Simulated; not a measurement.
The reference is HfN in the rock salt structure (space group Fm-3m, No. 225; a = 4.548 Å; relaxed with 0.1 eV smearing). Axes: x, y, z lie along the cube axes.

(Cell as relaxed with PBE.)

Levels (PAW): PBE (420 eV, without spin-orbit coupling); PBEsol (420 eV, spin-orbit coupling left out).

Each level relaxes its own structure.

```csv
base,PBE,PBEsol
volume per atom,11.76 Å³,11.40 Å³
lattice parameter a,4.548 Å,4.502 Å
band gap,zero,zero
```

It is then changed as follows: compressive biaxial strain of 3.56 % in the plane normal to [001], as in epitaxy on a mismatched substrate; the out-of-plane cell vector and the atoms relax.

```tsv
quantity	PBE	PBEsol
out-of-plane strain	+1.42 %	?
pressure (mean of the normal stresses, compression positive)	19.1 GPa	?
shortest interatomic distance	2.193 Å	?
```

Task: Predict the PBEsol column.

Result: 
- out-of-plane strain, PBEsol: +1.29 %
- pressure (mean of the normal stresses, compression positive), PBEsol: 21.0 GPa
- shortest interatomic distance, PBEsol: 2.171 Å

PBE's out-of-plane strain lies 0.13 % above PBEsol's; PBE's pressure lies 1.9 GPa below PBEsol's; PBE's shortest interatomic distance lies 0.022 Å above PBEsol's (1.0 %). Neither level is exact; PBEsol is the comparison here, not a measurement.

Stability against distortions was not tested. All final runs are without spin polarisation. An odd electron count without spin: HfN.
